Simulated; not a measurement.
A computed series for HfB2: response to strain

The reference is HfB2 (space group P6/mmm, No. 191; relaxed with 0.1 eV smearing).

```
HfB2
1.0
    3.12780     0.00000     0.00000
   -1.56390     2.70875     0.00000
    0.00000     0.00000     3.44608
Hf B
1 2
Direct
  0.00000   0.00000   0.00000
  0.66667   0.33333   0.50000
  0.33333   0.66667   0.50000
```

Strains are applied to the cell and any free atomic positions relax.

Calculations: PBEsol, PAW, 420 eV (no spin-orbit coupling).

Candidates:
(a) isotropic strain −2.50 %
(b) isotropic strain −1.00 %
(c) isotropic strain −1.50 %
(d) isotropic strain +0.50 %

Notes on the quantities. energy relative to the base: free energy F.

### Question
Order them by energy relative to the base, lowest first.

### Answer
(d) isotropic strain +0.50 % (+1.8 meV/atom), (b) isotropic strain −1.00 % (+7.4 meV/atom), (c) isotropic strain −1.50 % (+17 meV/atom), (a) isotropic strain −2.50 % (+48 meV/atom)

No phonon test of stability was made. The final runs are not spin-polarised.
